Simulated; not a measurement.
# SnTe, response to strain

Start from SnTe in the rock salt structure (space group Fm-3m, No. 225).

```
SnTe
1.0
    0.00000     3.20458     3.20458
    3.20458     0.00000     3.20458
    3.20458     3.20458     0.00000
Te Sn
1 1
Direct
  0.00000   0.00000   0.00000
  0.50000   0.50000   0.50000
```

Cartesian axes are those of the cell as printed.

Strains are applied to the cell and any free atomic positions relax; under biaxial strain the out-of-plane vector relaxes too; under stress the whole cell relaxes.

All numbers come from PBE (PAW; 420 eV plane waves; without spin-orbit coupling).

Notes on the quantities. pressure: mean of the normal stresses, compression positive; energy relative to the base: free energy F.

```csv
change,pressure,energy relative to the base,band gap
base,0.01 GPa,0 meV/atom,0.05 eV
"biaxial strain +1.55 %, plane normal [001], relaxed out of plane",-1.10 GPa,+5.5 meV/atom,0.12 eV
"biaxial strain −3.24 %, plane normal [111], relaxed out of plane",1.4 GPa,+14 meV/atom,zero
"biaxial strain +0.63 %, plane normal [111], relaxed out of plane",-0.3 GPa,+0.5 meV/atom,zero
isotropic strain +1.72 %,-1.85 GPa,+10 meV/atom,0.19 eV
isotropic strain +2.01 %,-2.11 GPa,+14 meV/atom,0.21 eV
uniaxial strain ε_yy = −2.32 %,1.1 GPa,+7.1 meV/atom,zero
uniaxial strain ε_yy = −0.13 %,0.1 GPa,0.0 meV/atom,zero
tensor shear ε_xz = +1.43 %,0.0 GPa,+1.4 meV/atom,zero
"uniaxial stress, 1 GPa compression along z",–,+0.8 meV/atom,zero
```

With Te present, leaving out spin-orbit coupling can change the band edges. Stability under load was not tested beyond the relaxation. The final runs are not spin-polarised. Gaps under 0.05 eV, about the width of the smearing, are given as zero. A zero or small gap of SnTe can be the functional's error rather than a property of the material.
